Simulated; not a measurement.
Cell and atoms of amorphous hafnia (Hf16O32):

```xyz
48
Lattice="8.8463 -0.1587 0.2626 -0.1587 8.8642 -0.1631 0.2626 -0.1631 8.6684" Properties=species:S:1:pos:R:3 pbc="T T T"
Hf     8.8627     4.0565     5.0004
Hf     3.2093     0.0888     3.3794
Hf     1.1655     2.9525     1.9089
Hf     3.9450     3.9208     3.6779
Hf     5.7640     7.3575     3.0592
Hf     6.2416     5.3317     6.5618
Hf     8.4226     2.4720     7.7939
Hf     6.7009     1.4984     4.4873
Hf     1.9547    -0.0385     0.4087
Hf     4.6763     2.5019     8.6852
Hf     3.1413     6.6894     6.0091
Hf     4.1281     6.1229     0.6491
Hf     8.5821     7.6569     5.4620
Hf     2.1471     1.4325     6.1205
Hf     0.7229     5.6606     8.0223
Hf     6.1100    -0.2427     7.9129
O      3.1130     1.9348     4.3973
O      2.5133     8.4646     6.9091
O      1.0783     6.1315     5.8918
O      1.5917     8.4567     4.5325
O      4.1343     0.6389     0.2124
O      2.9112     7.5868     1.5966
O      4.8360     6.8577     7.2700
O      8.4761     2.5297     3.5680
O      7.2464     2.9497     5.8635
O      5.9153     0.5258     6.1147
O      5.2800     0.3751     3.1648
O      5.3953     4.4367     8.2744
O      1.1235     1.5510     8.5534
O      5.5832     2.9249     3.6558
O      0.2326     4.1231     0.5041
O      3.5388     2.4078     7.1602
O      4.0485     7.3967     4.3249
O      3.2676     3.3664     1.5543
O      7.4082     8.2917     3.9142
O      0.2942     7.5109     0.2860
O      8.8255     0.6517     6.5289
O      1.6900     4.2825     3.4680
O      1.8317     1.0347     2.1578
O      2.7283     5.7027     7.9955
O      4.3829     4.9841     5.4167
O      1.0826     3.2264     6.1614
O      7.9585     4.5608     7.4415
O      6.7077     1.6969     8.5653
O      7.3179     7.1350     7.0208
O      7.5064     5.6689     4.8272
O      5.7291     7.3865     1.0169
O      4.7105     5.5171     2.5392
```

Calculation: PBE, scalar-relativistic without spin-orbit coupling (plane waves to 420 eV, PAW).

It comes from a melt-quench run on a machine-learned potential (CHGNet), relaxed afterwards by DFT. O atoms were pushed apart under 1.9 Å during the dynamics, to hinder bonds among them. The hot cell started wider than the set density and was brought back towards it in steps. It is the lowest in DFT energy of 4 quenches. It is a model cell: composition and starting density were chosen by hand, and all elements were melted together. No dispersion term was used. Its density started from a set value of 8.24 and ended at 8.24 g/cm³. The simulated quench (nominally 120 K/ps over its main leg) is rapid and tends to freeze in more defects than a deposited or slowly cooled glass has. Values belong to this one cell and scatter from quench to quench. The volume was held where the preparation left it and the shape relaxed, at a PBE pressure of -3.5 GPa (tension). Stress components on the final sampling reach 3.6 GPa.

Bonds are counted up to Hf-Hf 3.34 Å, Hf-O 2.82 Å, O-O 1.58 Å. Two cations that share two anions don't count as bonded, nor two that share one unless they lie closer than Hf-Hf 3.25 Å.

**Question.** Give the coordination numbers, mean bond lengths and angles.

**Answer.** 
```yaml
Mean coordination of Hf by anions: 6.12 (3 with 5, 8 with 6, 5 with 7)
Mean coordination of O: 3.06 (4 with 2, 22 with 3, 6 with 4)
Mean Hf-O bond: 2.155 Å (spread 0.153 Å, 98 counted)
Bond angle at Hf: mean 102.8°, spread 29.2°
Bond angle at O: mean 114.4°, spread 18.5°
```

**Question.** List the pairs of like atoms that count as bonded by the rules above.

**Answer.** There are none by these rules.

**Question.** What Bader charges do the atoms carry, from a run on one k-point at (1/4, 1/4, 1/4)?

**Answer.** Means (range): Hf +2.61 e (+2.56 to +2.65), O -1.30 e (-1.36 to -1.20).
```
atom  charge (e)
----  ----------
Hf1        +2.59
Hf2        +2.61
Hf3        +2.63
Hf4        +2.63
Hf5        +2.56
Hf6        +2.63
Hf7        +2.62
Hf8        +2.64
Hf9        +2.61
Hf10       +2.57
Hf11       +2.65
Hf12       +2.61
Hf13       +2.62
Hf14       +2.60
Hf15       +2.57
Hf16       +2.62
O17        -1.31
O18        -1.32
O19        -1.36
O20        -1.32
O21        -1.31
O22        -1.32
O23        -1.32
O24        -1.31
O25        -1.31
O26        -1.25
O27        -1.25
O28        -1.33
O29        -1.34
O30        -1.21
O31        -1.31
O32        -1.20
O33        -1.30
O34        -1.35
O35        -1.31
O36        -1.24
O37        -1.32
O38        -1.33
O39        -1.30
O40        -1.32
O41        -1.32
O42        -1.30
O43        -1.30
O44        -1.33
O45        -1.31
O46        -1.36
O47        -1.27
O48        -1.31
```
